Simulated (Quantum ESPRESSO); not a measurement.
Input and output of a dielectric-response calculation for CaC2 (I4/mmm, 3 atoms in the cell) (Quantum ESPRESSO).

Method of the run: LDA (PZ), GBRV 1.5 ultrasoft (LDA) pseudopotentials (plane waves; Quantum ESPRESSO).

```
CELL_PARAMETERS angstrom
      1.94397    -1.94397     3.21812
      1.94397     1.94397     3.21812
     -1.94397    -1.94397     3.21812
ATOMIC_POSITIONS crystal
  Ca 0.00000 0.00000 0.00000
  C  0.00000 0.59789 0.59789
  C  0.00000 0.40211 0.40211
```

Reference input (self-consistent single point, DFT, LDA (PZ), plane waves, GBRV 1.5 ultrasoft (LDA) pseudopotentials): ecutwfc = 40 Ry; ecutrho = 200 Ry; occupations = smearing; smearing = fermi-dirac; degauss = 0.0036749 Ry; potentials = {Ca: ca_lda_v1.uspp.F.UPF, C: c_lda_v1.2.uspp.F.UPF}; K_POINTS = automatic 8 8 8 0 0 0; conv_thr = 1e-09 Ry; mixing_beta = 0.3. This run's input differs from it in these lines:

```diff
@@ -16,5 +16,4 @@
   ecutrho = 200
-  occupations = 'smearing'
-  smearing = 'fermi-dirac'
-  degauss = 0.0036749
+  occupations = 'fixed'
+  nbnd = 15
 /
@@ -32,3 +31,3 @@
 K_POINTS automatic
-8 8 8  0 0 0
+14 14 14  1 1 1
```

Step 2 (ph.x):

```fortran
phonons at the zone centre
&inputph
  outdir = './work'
  tr2_ph = 1.0d-14
  trans = .false.
  epsil = .true.
  zeu = .true.
/
0.0 0.0 0.0
```

Output, abridged:

Output of step 1:

```
     Self-consistent Calculation

     iteration #  1     ecut=    40.00 Ry     beta= 0.30

---- Real-time Memory Report at c_bands before calling an iterative solver
           133 MiB given to the printing process from OS
            97 MiB allocation reported by mallinfo(arena+hblkhd)
------------------

     total energy              =     -97.92711437 Ry
     estimated scf accuracy    <       0.51534611 Ry

     iteration #  2     ecut=    40.00 Ry     beta= 0.30

---- Real-time Memory Report at c_bands before calling an iterative solver
           186 MiB given to the printing process from OS
   [... lines left out ...]

---- Real-time Memory Report at c_bands before calling an iterative solver
           190 MiB given to the printing process from OS
           114 MiB allocation reported by mallinfo(arena+hblkhd)
------------------

     total energy              =     -97.93932304 Ry
     estimated scf accuracy    <       0.00000001 Ry

     iteration # 10     ecut=    40.00 Ry     beta= 0.30

---- Real-time Memory Report at c_bands before calling an iterative solver
           190 MiB given to the printing process from OS
           114 MiB allocation reported by mallinfo(arena+hblkhd)
------------------
     End of self-consistent calculation

     highest occupied, lowest unoccupied level (ev):     4.5538    5.8289

!    total energy              =     -97.93932304 Ry
     estimated scf accuracy    <          6.5E-10 Ry

     convergence has been achieved in  10 iterations

     Forces acting on atoms (cartesian axes, Ry/au):

     atom    1 type  1   force =    -0.00000000    0.00000000    0.00000000
     atom    2 type  2   force =     0.00000000   -0.00000000   -0.00694917
     atom    3 type  2   force =     0.00000000    0.00000000    0.00694917

     Total force =     0.009828     Total SCF correction =     0.000026

          total   stress  (Ry/bohr**3)                   (kbar)     P=      -56.41
  -0.00031927   0.00000000   0.00000000          -46.97        0.00        0.00
  -0.00000000  -0.00031927  -0.00000000           -0.00      -46.97       -0.00
  -0.00000000  -0.00000000  -0.00051184           -0.00       -0.00      -75.29

   JOB DONE.
```

Output of step 2:

```
     Reading xml data from directory:

     ./work/pwscf.save/

     G-vector sticks info
     --------------------
     sticks:   dense  smooth     PW     G-vecs:    dense   smooth      PW
     Sum         827     667    213                15679    11245    1985

     Reading collected, re-writing distributed wavefunctions in ./work/

     Number and degeneracy of irreps per q-point
       N         xq(1)         xq(2)         xq(3)   N irreps
       1   0.000000000   0.000000000   0.000000000       6
        1   2   1   1   2   2

     Calculation of q =    0.0000000   0.0000000   0.0000000

     phonons at the zone centre

     bravais-lattice index     =            7
     lattice parameter (alat)  =       7.3471  a.u.
     unit-cell volume          =     328.2755 (a.u.)^3
     number of atoms/cell      =            3
     number of atomic types    =            2
     kinetic-energy cut-off    =      40.0000  Ry
     charge density cut-off    =     200.0000  Ry
     convergence threshold     =      1.0E-14
     beta                      =       0.7000
     number of iterations used =            4
     Exchange-correlation= PZ
   [... lines left out ...]

     ./c_lda_v1.2.uspp.F.UPF
     Pseudo is Ultrasoft + core correction, Zval =  4.0
     Using radial grid of  721 points,  4 beta functions with:
     Q(r) pseudized with  8 coefficients,  rinner =    1.100   1.100   1.100

     Mode symmetry, D_4h(4/mmm) point group:

     Electric field:
     Dielectric constant
     Born effective charges as d Force / d E

     Atomic displacements:
     There are    6 irreducible representations

     Representation     1      1 modes -  To be done

     Representation     2      2 modes -  To be done

     Representation     3      1 modes -  To be done

     Representation     4      1 modes -  To be done

     Representation     5      2 modes -  To be done

     Representation     6      2 modes -  To be done
     Electric Fields Calculation

      iter #   1   av.it.:   7.2
      thresh= 1.000E-02 alpha_mix =  0.700 |ddv_scf|^2 =  1.021E-06

      iter #   2   av.it.:  13.0
      thresh= 1.010E-04 alpha_mix =  0.700 |ddv_scf|^2 =  2.470E-06

   [... 5 blocks of this kind left out ...]

      iter #   8   av.it.:  11.9
      thresh= 1.424E-08 alpha_mix =  0.700 |ddv_scf|^2 =  5.747E-17

     End of electric fields calculation
          Dielectric constant in cartesian axis

          (       3.702164005      -0.000000000      -0.000000000 )
          (      -0.000000000       3.702164005       0.000000000 )
          (      -0.000000000       0.000000000       4.712648199 )

          Effective charges (d Force / dE) in cartesian axis without acoustic sum rule applied (asr)

           atom    1  Ca    Mean Z*:        2.25858
      Ex  (        2.36769       -0.00000        0.00000 )
      Ey  (       -0.00000        2.36769       -0.00000 )
      Ez  (        0.00000       -0.00000        2.04035 )
           atom    2  C     Mean Z*:       -1.13152
      Ex  (       -1.18585        0.00000       -0.00000 )
      Ey  (        0.00000       -1.18585        0.00000 )
      Ez  (        0.00000        0.00000       -1.02287 )
           atom    3  C     Mean Z*:       -1.13152
      Ex  (       -1.18585       -0.00000       -0.00000 )
      Ey  (       -0.00000       -1.18585        0.00000 )
      Ez  (       -0.00000        0.00000       -1.02287 )

          Effective charges Sum: Mean:       -0.00447
             -0.00401       -0.00000        0.00000
              0.00000       -0.00401       -0.00000
              0.00000        0.00000       -0.00540

          Effective charges (d Force / dE) in cartesian axis with asr applied:
           atom    1  Ca    Mean Z*:        2.26007
      E*x (        2.36903       -0.00000        0.00000 )
      E*y (       -0.00000        2.36903       -0.00000 )
      E*z (        0.00000       -0.00000        2.04215 )
           atom    2  C     Mean Z*:       -1.13003
      E*x (       -1.18451        0.00000       -0.00000 )
      E*y (        0.00000       -1.18451        0.00000 )
      E*z (       -0.00000        0.00000       -1.02107 )
           atom    3  C     Mean Z*:       -1.13003
      E*x (       -1.18451       -0.00000       -0.00000 )
      E*y (       -0.00000       -1.18451        0.00000 )
      E*z (       -0.00000        0.00000       -1.02107 )
   JOB DONE.
```

The run converged in 10 iterations. 

Summary of the result:
| Quantity | Value |
|---|---|
| Free energy E − TS | -1332.5324 eV |
| Top of the valence band (on the code's own zero) | 4.55 eV |
| Gap on the k-point mesh | 1.28 eV |
| Pressure | -5.64 GPa |
| Largest force (vector length) | 0.179 eV/Å |
| ε∞ at this k-point mesh, which may be far from converged in small-gap cells (xx, yy, zz) | 3.70, 3.70, 4.71 |
| Born charges at this mesh (mean of the diagonal, e) | Ca 2.26, C -1.13, C -1.13 |

The starting cell comes from a database of computed structures (which also holds hypothetical and non-ambient phases and stackings), without a prior relaxation at this level. Its lattice was rescaled by up to half a per cent. The shifted mesh does not hold Γ, so a gap read on it misses any band edge there.
